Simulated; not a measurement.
The parent structure is TiSi2 (space group Cmcm, No. 63; a = 3.546 Å, b = 13.563 Å, c = 3.580 Å). Axes: x, y, z lie along a, b, c of the conventional cell.

Computed with PBE (PAW; 420 eV plane waves; scalar-relativistic without spin-orbit coupling).

Before the change:

```
Item       Result
--------  -------
Pressure  0.0 GPa
Band gap     zero
```

The change: tensor shear ε_xy = +2.90 % (engineering shear γ = 0.0580); the atoms relax in the strained cell.

How does this affect the largest internal atomic displacement?

The largest internal atomic displacement amounts to 0.014 Å.

What does the calculation give for the energy relative to the base after the change?

The energy increases by 17 meV/atom.

Predict the new pressure.

The pressure (mean of the normal stresses, compression positive) goes from zero to 0.5 GPa.

Estimate the effect on the band gap.

The band gap remains zero.

Without a gap, meshes like the base's 14×14×13 leave anisotropic stresses uncertain by several tenths of a GPa, and small strain energies with them. Stability against distortions was not tested. The final runs are not spin-polarised.
